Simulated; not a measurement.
Consider a 64-atom cell of (B,Al)N started in the wurtzite structure, site fractions B 0.500, Al 0.500, short-range order 0.00 in the first shell of the mixed sites (0 is random, a negative value favours unlike neighbours), space group P1 at the end. Its start:

```
CELL_PARAMETERS angstrom
      5.84391     0.02854    -0.02240
      0.04921     9.79227     0.03783
     -0.03726     0.03545     9.32775
ATOMIC_POSITIONS crystal
  Al 0.99521 0.16934 0.00274
  B  0.06537 0.20412 0.52136
  Al 0.51215 0.18826 0.99237
  B  0.49287 0.17189 0.49812
  B  0.18267 0.43028 0.03503
  B  0.33171 0.42808 0.50149
  B  0.98917 0.65166 0.02013
  Al 0.00246 0.65358 0.48796
  B  0.75219 0.42384 0.96940
  B  0.74581 0.40450 0.49904
  Al 0.50283 0.64977 0.01041
  B  0.51415 0.65673 0.48547
  Al 0.25319 0.91282 0.00474
  Al 0.25357 0.92869 0.49501
  Al 0.73812 0.91403 0.00672
  B  0.73411 0.91879 0.49462
  Al 0.25441 0.09320 0.25702
  B  0.26139 0.09634 0.74246
  B  0.71721 0.08046 0.26818
  Al 0.75513 0.09176 0.72305
  B  0.50189 0.33478 0.24646
  B  0.52609 0.33896 0.73742
  Al 0.25242 0.57458 0.23496
  B  0.27521 0.57812 0.69297
  Al 0.95390 0.32734 0.26267
  Al 0.02567 0.34813 0.74292
  B  0.72384 0.57659 0.25541
  Al 0.75420 0.57635 0.74578
  B  0.50776 0.82908 0.26374
  Al 0.49935 0.83339 0.73807
  Al 0.97606 0.83370 0.25277
  Al 0.01007 0.83066 0.75141
  N  0.95799 0.14684 0.20276
  N  0.03799 0.17225 0.67917
  N  0.51948 0.18305 0.19710
  N  0.48332 0.18330 0.67612
  N  0.24625 0.38688 0.18590
  N  0.29580 0.42652 0.67019
  N  0.95730 0.65043 0.19804
  N  0.04504 0.64595 0.69027
  N  0.69736 0.42784 0.19423
  N  0.74086 0.40511 0.66644
  N  0.52075 0.67611 0.20711
  N  0.48753 0.65651 0.66515
  N  0.26655 0.90651 0.20827
  N  0.25263 0.94197 0.69377
  N  0.70554 0.92629 0.20426
  N  0.75365 0.91247 0.66515
  N  0.24555 0.11859 0.45176
  N  0.25704 0.09339 0.92180
  N  0.67951 0.06863 0.43599
  N  0.75373 0.08246 0.92247
  N  0.50923 0.33240 0.43631
  N  0.55712 0.35289 0.90146
  N  0.28581 0.56837 0.43793
  N  0.21662 0.57262 0.99988
  N  0.97394 0.33007 0.45870
  N  0.00371 0.35418 0.95118
  N  0.73113 0.56694 0.43448
  N  0.77496 0.57525 0.94546
  N  0.51360 0.81526 0.43782
  N  0.49743 0.82067 0.93164
  N  0.97661 0.84225 0.44901
  N  0.99581 0.80819 0.95630
```

The numbers are results of PBE (plane waves to 420 eV, PAW), not measurements. Scalar-relativistic, without spin–orbit coupling; PBE gaps are too small against experiment. Its k-point mesh 3×2×2, Fermi–Dirac width 0.01 eV.

Predict the alloy's volume, bond lengths and gap.


- volume per atom: 8.25 Å³
- Al–N bonds: 1.867 Å on average, from 1.787 to 1.957 (64)
- B–N bonds: 1.623 Å on average, from 1.488 to 1.842 (61)
- check of the structure type: not passed: over a tenth of the atoms count other neighbours than the ideal type within 1.2 times their shortest bond (scaled by covalent radii), so no mixing enthalpy is given
- PBE gap over the mesh and listed points off it: 3.56 eV, between states localised on a few atoms of this distorted cell, so not the gap of an intact wurtzite alloy
